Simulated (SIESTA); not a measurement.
Input and output of a self-consistent single point for Cr (P4/nmm, 2 atoms in the cell) (SIESTA).

Computed with GGA PBE, numerical atomic orbitals DZP, PseudoDojo PBE standard norm-conserving potentials (rewritten from UPF to PSML) run with SIESTA.

```
Cr
1.0
    2.87136     0.00000     0.00000
    0.00000     2.87136     0.00000
    0.00000     0.00000     2.87136
Cr
2
Direct
  0.00000   0.00000   0.01741
  0.50000   0.50000   0.50000
```
Moments meant for the start (each program seeds them in its own way; μB, in the order of the atoms Cr Cr): 1.5 -1.5.

Reference input (self-consistent single point, DFT, GGA PBE, numerical atomic orbitals DZP, PseudoDojo PBE standard norm-conserving potentials (rewritten from UPF to PSML)): XC.functional = GGA; XC.authors = PBE; potentials = PseudoDojo PBE standard; PAO.BasisSize = DZP; PAO.EnergyShift = 0.01 Ry; MeshCutoff = 350 Ry; kgrid.MonkhorstPack = 5 5 5; OccupationFunction = FD; ElectronicTemperature = 100 meV; Spin = polarized; DM.InitSpin = [1 +1.50, 2 -1.50]; MaxSCFIterations = 150. This run's input differs from it in these lines:

```diff
@@ -43,3 +43,6 @@
 SCF.Mixer.History            8
-SCF.DM.Tolerance             1.0E-04
+SCF.DM.Converge              false
+SCF.H.Converge               false
+SCF.FreeE.Converge           true
+SCF.FreeE.Tolerance          1.0E-12 eV
 Diag.ParallelOverK           true
```

Output, abridged:

```
        iscf     Eharris(eV)        E_KS(eV)     FreeEng(eV)     dDmax    Ef(eV) dHmax(eV)
   scf:    1    -4794.783415    -4830.563531    -4830.595075  0.368689  0.442284 15.138287
     spin moment: {S} , |S| = {        0.0        0.0   -0.00002 }    -0.00002
   scf:    2    -4839.397590    -4835.145627    -4835.174238  0.110659 -0.400859 11.721667
     spin moment: {S} , |S| = {        0.0        0.0   -0.00001 }    -0.00001
   scf:    3    -4843.907299    -4842.079412    -4842.123157  0.300523 -3.388416  1.064316
     spin moment: {S} , |S| = {        0.0        0.0   -0.00001 }    -0.00001
   [... lines left out ...]
     spin moment: {S} , |S| = {        0.0        0.0   -0.00001 }    -0.00001
   scf:  148    -4842.209293    -4842.209293    -4842.232067  0.000000 -3.348857  0.000000
     spin moment: {S} , |S| = {        0.0        0.0   -0.00001 }    -0.00001
   scf:  149    -4842.209293    -4842.209293    -4842.232067  0.000000 -3.348857  0.000000
     spin moment: {S} , |S| = {        0.0        0.0   -0.00001 }    -0.00001
   scf:  150    -4842.209293    -4842.209293    -4842.232067  0.000000 -3.348857  0.000000
     spin moment: {S} , |S| = {        0.0        0.0   -0.00001 }    -0.00001
SCF_NOT_CONV: SCF did not converge in maximum number of steps (required).
SCF_NOT_CONV: SCF did not converge in maximum number of steps (required).
Geom step, scf iteration, dDmax, dHmax:    0   150      0.000000     0.000000
Geom step, scf iteration, dDmax, dHmax:    0   150      0.000000     0.000000

ABNORMAL_TERMINATION
ABNORMAL_TERMINATION
Stopping Program from Node:    0
Stopping Program from Node:    0
```

The run ended unconverged after 150 iterations. 

The starting cell has typed, rounded lattice constants, without a prior relaxation at this level. Its lattice was rescaled by up to half a per cent. One atom was moved a little off its site on purpose. Values carry the incompleteness of an atom-centred basis.

Cost on one core of a shared machine: roughly 7 min.
